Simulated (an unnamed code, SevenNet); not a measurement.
For TaN (P-62m, No. 189), the machine-learned potential SevenNet-0 (trained on PBE and PBE+U data) gives:

* **equilibrium lattice constant a**: 5.226 Å
* **lattice parameter c**: 2.928 Å

Question: What does r²SCAN in the unnamed code (plane waves, PAW) give for the same quantities?

Answer: 
- lattice constant a: 5.202 Å (drops by 0.5 %)
- lattice parameter c: 2.908 Å (decreases by 0.7 %)

Changes are worked out from the printed values.

Unless a cell is named, each level is at its own relaxed cell (SevenNet-0 11.54, r²SCAN 11.36 Å³/atom).

Levels without +SOC leave out spin–orbit coupling, which shifts energies and cells of such heavy elements.

The unnamed code's density-functional and Hartree–Fock values are scalar-relativistic unless marked +SOC, with PAW data made under PBE.

The unnamed code is a program for electronic structure.
